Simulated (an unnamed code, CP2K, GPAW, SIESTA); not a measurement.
Ga2HgTe4 (I-4, 7 atoms in the cell) computed with different codes at matched settings

Band-structure calculation.

```yaml
crystal:
  lattice:
    - [-3.10161, 3.10161, 5.95895]
    - [3.10161, -3.10161, 5.95895]
    - [3.10161, 3.10161, -5.95895]
  atoms:
    - { symbol: Ga, position: [0.50000, 0.50000, 0.00000] }
    - { symbol: Ga, position: [0.25000, 0.75000, 0.50000] }
    - { symbol: Hg, position: [0.00000, 0.00000, 0.00000] }
    - { symbol: Te, position: [0.60794, 0.13692, 0.02048] }
    - { symbol: Te, position: [0.86308, 0.88356, 0.47102] }
    - { symbol: Te, position: [0.11644, 0.58746, 0.97952] }
    - { symbol: Te, position: [0.41254, 0.39206, 0.52898] }
```

Shared settings, as the unnamed code writes them: kpoints.mp_grid.grid = 3 3 3; scf.occupations.method = fermi_dirac; scf.occupations.width = 0.01 eV. Potentials and cutoffs stand in the table.

```
code                                                                                                                            model  gap along the path (eV)  smallest direct gap (eV)       cutoff
------  -----------------------------------------------------------------------------------------------------------------------------  -----------------------  ------------------------  -----------
GPAW                                                                            PBEsol, GPAW PAW datasets PBEsol (made by gpaw-setup)                     0.72                      0.72       600 eV
unnamed                                                                                               PBEsol, PAW files made with PBE                     0.68                      0.68      default
SIESTA  GGA PBEsol, numerical atomic orbitals DZP, PseudoDojo PBEsol standard norm-conserving potentials (rewritten from UPF to PSML)                     0.74                      0.74  grid 350 Ry
CP2K                                                       PBEsol, GPW, DZVP-MOLOPT-SR-GTH basis, GTH-PBE potentials (GTH_POTENTIALS)                     0.74                      0.74  grid 600 Ry
```

On the unnamed code's run: spin-orbit coupling is off.

The spread over the programs that give each value: gap along the path within 0.06 eV; smallest direct gap within 0.06 eV.

SIESTA and CP2K use small atom-centred bases, whose incompleteness enters pressures, forces and empty levels differently from a plane-wave cutoff.

The starting cell comes from a database of computed structures (which also holds hypothetical and non-ambient phases and stackings), without a prior relaxation at this level.

Left out of this page: Quantum ESPRESSO (not drawn, or without a comparable value).

Keys are those of the unnamed code.
